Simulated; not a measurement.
The reference is BaZrO3 in the cubic perovskite structure (space group Pm-3m, No. 221; a = 4.181 Å). Axes: x, y, z lie along the cube axes.

Structures relaxed with Kohn–Sham DFT with the PBEsol functional, run with PAW and 420 eV plane waves, spin-orbit coupling left out.

Base:

Simulated powder pattern, Cu Kα1, λ = 1.54056 Å (kinematic, ideal powder, no thermal factors, no anomalous dispersion; the 10 strongest lines at most, above 2 %, up to 2θ = 90°):

```csv
2θ (°),I/Imax (%),hkl
30.21,100,(110)
37.22,6.9,(111)
43.25,32,(200)
53.66,40,(211)
62.82,20,(220)
71.27,17,(310)
79.32,6.5,(222)
87.16,22,(321)
```

Now apply this change: biaxial strain −2.50 %, plane normal [111], relaxed out of plane (Cartesian); in-plane vectors clamped, the third vector and the atoms free.

Q: How do the reflections move or split?

A: 
Simulated powder pattern, Cu Kα1, λ = 1.54056 Å (kinematic, ideal powder, no thermal factors, no anomalous dispersion; the 10 strongest lines at most, above 2 %, up to 2θ = 90°):

| 2θ (°) | d (Å) | I/Imax (%) | hkl |
|---|---|---|---|
| 30.07 | 2.970 | 100 | (110) |
| 31.00 | 2.882 | 92 | (1 0 -1) |
| 43.73 | 2.068 | 61 | (200) |
| 52.80 | 1.733 | 21 | (211) |
| 54.57 | 1.680 | 38 | (2 1 -1) |
| 55.15 | 1.664 | 18 | (1 1 -2) |
| 62.50 | 1.485 | 20 | (220) |
| 64.62 | 1.441 | 18 | (2 0 -2) |
| 71.40 | 1.320 | 17 | (310) |
| 72.90 | 1.297 | 16 | (3 0 -1) |

The indices refer to the base's conventional cell; one index is shown for lines that coincide. The space group is now R-3m (No. 166).

No phonon test of stability was made.
